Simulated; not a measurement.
Output of an unnamed-code run (abridged):

```
WARN basis.ecutwfc = 420 eV, the default
WARN dft: RAYON_NUM_THREADS=1 ignored (pool sized by the plan → 1); use --threads N
Pseudopotentials: kind: paw
Pseudopotential: Rb, paw, valence charge 9
Pseudopotential: Pb, paw, valence charge 14
Pseudopotential: F, paw, valence charge 7
Crystal: 5 atoms, lattice volume = 114.913 Å³
Basis set: ecut = 420 eV, 2301 PW (Γ), exchange–correlation on 72×72×72 points (8 copies of the dense FFT grid, shifted against one another)
Bands: 27, of which v1, the nominal top of the filled ones, is band 22 counted from 1 (21 counted from 0)
Symmetry: 48 space group operations
Space group: Pm-3m (ITA 221), of the structure as read, at distance tolerance 4.9e-5 Å
k-points: 10 of 64
PAW frozen core: Rb, regenerated for the run's functional, and the local potential with it
PAW frozen core: Pb, regenerated for the run's functional, and the local potential with it
PAW frozen core: F, regenerated for the run's functional, and the local potential with it
Initial density: superposition of atomic densities (chi_scale 0.1, normalization cell, long waves kept (reshape's long-wave potential 0.02 eV rms))
Initial wavefunctions: pseudopotential atomic-orbital guess
Eigensolver: davidson
Functional: x = pbesol(κ = 0.804, μ = 0.12345679012345678), c = pbesol(β = 0.046)
SCF iter   1: F=—  HF=-17383.094418 eV  |F-HF|=—  |Δ(HF+E_count)|=         —  Δρ=1.19e-1  dr2=1.40e1  ethr=3.10e-3  ⟨swp⟩=4.8  Hψ=1173  notcnv=0  defer=22
all-band conjugate gradients solve this SCF's bands
preconditioner: auto → Resta (q_TF=auto, 2.325 Å⁻¹)
SCF iter   2: F=—  HF=-17379.943036 eV  |F-HF|=—  |Δ(HF+E_count)|=    3.15e0  Δρ=5.52e-2  dr2=2.50e0  ethr=3.10e-3  ⟨swp⟩=3.6  Hψ=702  notcnv=0  defer=22
SCF iter   3: F=—  HF=-17379.381614 eV  |F-HF|=—  |Δ(HF+E_count)|=   5.61e-1  Δρ=1.44e-2  dr2=4.71e-1  ethr=3.10e-3  ⟨swp⟩=2.0  Hψ=575  notcnv=0  defer=17
SCF iter   4: F=—  HF=-17379.239830 eV  |F-HF|=—  |Δ(HF+E_count)|=   1.42e-1  Δρ=4.44e-3  dr2=3.08e-2  ethr=1.07e-3  ⟨swp⟩=2.3  Hψ=605  notcnv=0  defer=24
SCF iter   5: F=—  HF=-17379.240320 eV  |F-HF|=—  |Δ(HF+E_count)|=   4.91e-4  Δρ=1.27e-3  dr2=1.88e-3  ethr=6.99e-5  ⟨swp⟩=3.1  Hψ=435  notcnv=0  defer=26
SCF iter   6: F=—  HF=-17379.240899 eV  |F-HF|=—  |Δ(HF+E_count)|=   5.79e-4  Δρ=2.99e-4  dr2=8.49e-5  ethr=4.27e-6  ⟨swp⟩=2.9  Hψ=533  notcnv=0  defer=26
SCF iter   7: F=—  HF=-17379.240896 eV  |F-HF|=—  |Δ(HF+E_count)|=   3.58e-6  Δρ=5.28e-5  dr2=2.28e-6  ethr=1.93e-7  ⟨swp⟩=2.3  Hψ=462  notcnv=0  defer=26
SCF iter   8: F=-17379.240897 eV  HF=-17379.240897 eV  |F-HF|=1.65e-7  |Δ(HF+E_count)|=   1.68e-6  Δρ=8.15e-6  dr2=5.63e-8  ethr=2.27e-10  ⟨swp⟩=10.8  Hψ=1767  notcnv=0
SCF 1 converged in 8 iterations: F = -17379.240897 eV  dr2 = 5.63e-8
SCF converged after 8 iterations
Free energy (F): -17379.240897 eV
Harris-Foulkes:  -17379.240897 eV  (|F-HF|=1.65e-7)
Internal energy: -17379.240897 eV  (E = F + TS)
E sigma→0 (E₀):  -17379.240897 eV
Fermi energy:    4.271232 eV
--- Per-component energies (eV) ---
  E_band       = -297.404275
  E_kinetic    = 1061.550215
  E_local      = -3953.055587  (includes V_loc(G=0)·N_el)
  E_nonlocal   = 757.704479
  E_hartree    = 1459.465772
  E_xc         = -555.960155
  E_vxc        = -561.640269  (∫ρ·V_xc dr)
  E_paw        = -13405.166753  (= ΣΔE_a)
  E_vpaw       = -520.900476  (= ΣTr[D̂ρ^β])
  E_aug_tail   = 0.002047  (compensation charges beyond the density's cutoff)
  E_ewald      = -2744.094085
  E_core_change = 0.313169  (= ΣΔE_core)
  E_smearing   = -0.000000  (= −TS)
  E_closure    = -0.000000  (closes the sum)
  Σ components = -17379.240897   (vs F -17379.240897, Δ=0.00e0)
--- Forces (eV/Å), atoms counted from 1 ---
  atom   1  Rb     0.00000000     0.00000000     0.00000000
   [... zero for the other atoms too ...]
  max |Σ_I F_I| component: 1.14e-28 eV/Å
--- Stress (GPa, compression-positive) ---
       -1.809453      -0.000000       0.000000
        0.000000      -1.809453       0.000000
        0.000000       0.000000      -1.809453
  P = ⅓ Tr σ = -1.8095 GPa (-18.095 kbar)
  The stress holds the Pulay correction. Without it, at fixed plane waves, as pw.x and ABINIT print it: P = -2.0053 GPa
--- Band table (eV; the first three rows and the last of 10) ---
  k-point 0: bands = ["-22.2557", "-17.8670", "-17.7376", "-17.7376", "-11.5506", "-11.5506", "-11.5506", "-11.3145", "-11.3145", "-6.3098", "-6.3098", "-6.3098", "-1.6216", "-0.7807", "-0.7807", "-0.7807", "0.8829", "0.8829", "0.8829", "0.8933", [...]
  k-point 1: bands = ["-22.2540", "-17.8439", "-17.7372", "-17.7207", "-11.5545", "-11.5545", "-11.5505", "-11.4293", "-11.3144", "-6.3296", "-6.3011", "-6.3011", "-2.5272", "-0.7458", "-0.7458", "0.2695", "0.8443", "0.8621", "0.8621", "0.8751", [...]
  k-point 2: bands = ["-22.2522", "-17.8279", "-17.7367", "-17.6955", "-11.5584", "-11.5584", "-11.5504", "-11.5445", "-11.3144", "-6.3492", "-6.2924", "-6.2924", "-2.9340", "-0.7107", "-0.7107", "0.4080", "0.8065", "0.8474", "0.8474", "0.8503", [...]
  k-point 9: bands = ["-22.2473", "-17.6951", "-17.6951", "-17.6951", "-11.6421", "-11.6421", "-11.5664", "-11.5664", "-11.5664", "-6.3655", "-6.3655", "-6.3655", "-4.5101", "0.5147", "0.5147", "0.5147", "0.8130", "0.8130", "1.1546", "1.1546", [...]
```

The structure:

```xyz
5
Lattice="4.8617 0.0000 0.0000 0.0000 4.8617 0.0000 0.0000 0.0000 4.8617" Properties=species:S:1:pos:R:3 pbc="T T T"
Rb     0.0000     0.0000     0.0000
Pb     2.4309     2.4309     2.4309
F      0.0000     2.4309     2.4309
F      2.4309     0.0000     2.4309
F      2.4309     2.4309     0.0000
```

Problem. Write an input that gives this output.

Solution. Other spellings and defaults could give the same log, and not every line can be read from it. The input that was run (DFT, PBEsol, plane waves, PAW files made with PBE):

Unnamed-code input:
```yaml
crystal:
  lattice:
    - [4.861720, 0.000000, 0.000000]
    - [0.000000, 4.861720, 0.000000]
    - [0.000000, 0.000000, 4.861720]
  atoms:
    - { symbol: Rb, position: [0.000000, 0.000000, 0.000000] }
    - { symbol: Pb, position: [0.500000, 0.500000, 0.500000] }
    - { symbol: F, position: [0.000000, 0.500000, 0.500000] }
    - { symbol: F, position: [0.500000, 0.000000, 0.500000] }
    - { symbol: F, position: [0.500000, 0.500000, 0.000000] }
kpoints:
  mp_grid: { grid: [4, 4, 4] }
hamiltonian:
  xc: pbesol
  pseudopotentials: { paw: { folder: ./paw }, kind: paw }
scf:
  occupations: { method: fixed }
output:
  forces: true
  eigenvalues: true
  stress: true
```

The starting cell comes from a database of computed structures (which also holds hypothetical and non-ambient phases and stackings), without a prior relaxation at this level. Spin-orbit coupling is off. The unnamed code's pressure includes its estimate of the finite-basis (Pulay) stress.

The unnamed code is a quantum-chemistry and plane-wave program.
